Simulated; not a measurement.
**fcc Al: the defect Ag_Al**

Level of theory: PBE, PAW (plane waves to 420 eV). Cell and caveats: 108-site cell; 4×4×4 shifted k-points; start: the Al site; finite-size errors of tenths of an eV; the relaxation kept the symmetry of the starting site.

Neighbours after relaxation, in Å: of the Ag atom: Al 2.87, Al 2.87, Al 2.87, Al 2.87, Al 2.87, Al 2.87, Al 2.87, Al 2.87 (the shell may go on).

Formation energies E_f are those of the neutral cell. Chemical conditions: host crystal and elements as references (Δμ(Al) = 0.00 eV, Δμ(Ag) = 0.00 eV; Ag taken from its element, since no compound that bounds it was computed at this level; only phases computed here count, gases as isolated molecules at 0 K). Reference phases: Ag: fcc Ag, Al: fcc Al.

| charge | moment (μB) | point group | largest move off a lattice site (Å) | E_f, host crystal and elements as references (eV) |
|---|---|---|---|---|
| 0 | not spin-polarised | Oh | 0.02 | 0.01 |

Point groups are those of the whole cell at tolerances of 0.03 and 0.1 Å ("near" where only the looser one holds); none is given for unsettled states.

All states together cost very roughly 4 core-minutes.
